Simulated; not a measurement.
By hand: formation energy of FeO (P4/mmm) from the elements

Subject: the formation energy of FeO (P4/mmm) from the elements. Reaction: Fe (bcc) + 1/2 O2 (gas) → FeO (P4/mmm). A negative value means that the right-hand side lies lower. The value is per atom of the solid.

FeO (P4/mmm), 4 atoms in the cell; this is a structure built by hand that this text hasn't matched to a measured one; metallic (partly filled levels) with PBE; spin state with PBE: parallel moments, net moment 6.8 μB a cell. Conventional cell (2 atoms, half of the computed cell): a = 2.7757 Å, b = 2.7757 Å, c = 2.8896 Å, α = 90.00°, β = 90.00°, γ = 90.00°.

Fe (bcc, Im-3m), 1 atom in the cell; spin state with PBE: net moment 2.1 μB a cell.

The program with PAW potentials; structures come from PBE+D3(BJ) relaxations, nuclei static, no net charge. The program runs with its default PAW set. Other levels take these structures. The lattices are those relaxed with PBE+D3(BJ), so at other levels the solids can be strained, which adds to the spread. A dispersion term (D3(BJ), or D4 for r2SCAN) was computed beside these levels and is taken off wherever the name lacks it. The d electrons get no Hubbard U. Spin states are those reached from the starting moments, not proven ground states. Where moments are parallel, another order may lie lower.

Total energies of the cells in eV, at zero smearing width. They compare only within one column; the weights balance every element.

| cell | atoms | weight | PBE | RPBE |
|---|---|---|---|---|
| FeO (P4/mmm) | 4 | +1 | -10094.06436 | -10107.18615 |
| Fe (bcc) | 1 | −2 | -4480.48025 | -4485.24924 |
| O2 (gas) | 2 | −1 | -1129.93688 | -1133.88935 |

PBE: (-10094.06436) − 2 × (-4480.48025) − (-1129.93688) = -3.167 eV; dividing by 4 atoms gives -0.79 eV/atom.

RPBE: (-10107.18615) − 2 × (-4485.24924) − (-1133.88935) = -2.798 eV; dividing by 4 atoms gives -0.70 eV/atom.

What follows from the PBE value: A formula unit of FeO has 2 atoms, so it forms with -0.7917 × 2 = -1.583 eV, or -152.7 kJ/mol at 96.485 kJ/mol per eV.
